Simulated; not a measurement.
## What biaxial strain −0.83 %, plane normal [001], relaxed out of plane does to CdS

Take CdS in the zinc blende structure (space group F-43m, No. 216; a = 5.927 Å) as the base. Axes: x, y, z lie along the cube axes.

The change: biaxial strain −0.83 %, plane normal [001], relaxed out of plane (Cartesian); in-plane vectors clamped, the third vector and the atoms free.

Calculations: PBE, scalar-relativistic without spin-orbit coupling, earlier PAW set. Γ-centred 10×10×10 mesh, Fermi–Dirac width 0.05 eV.

| quantity | base | changed | shift |
|---|---|---|---|
| volume per atom | 26.03 Å³ | 25.89 Å³ | -0.133 Å³ |
| space group | F-43m (No. 216) | I-4m2 (No. 119) | – |
| shortest interatomic distance | 2.567 Å | 2.562 Å | -0.0041 Å |
| energy relative to the base (free energy F) | 0 meV/atom | +0.5 meV/atom | +0.5 meV/atom |
| band gap | 1.04 eV | 1.03 eV | -0.01 eV |
| gap character | direct at Γ | direct at Γ | – |
| electron mass | 0.12 mₑ (at Γ) | 0.12 mₑ (at Γ) | – |
| valence-band top at Γ (three highest levels, from the VBM) | 0.00, 0.00, 0.00 eV | 0.00, 0.00, -0.06 eV | – |
| out-of-plane strain | – | +1.16 % | – |
| ratio −ε⊥/ε∥ | – | 1.40 | – |
| mean in-plane stress (compression positive) | – | +0.4 GPa | – |

Final structure (turned so that z lies along the plane normal):

```xyz
2
Lattice="4.1563 0.0000 0.0000 0.0000 4.1563 0.0000 2.0782 -2.0782 2.9980" Properties=species:S:1:pos:R:3 pbc="T T T"
S      2.0782     0.0000     1.4990
Cd     0.0000     0.0000     0.0000
```

Cost of the whole job for the changed cell (relaxation, final SCF and bands): about 70 core-seconds (a rough figure).

Masses are band curvatures over ±0.01 Å⁻¹ around the edge. No phonon test of stability was made. k-point labels follow each cell's own Brillouin zone.
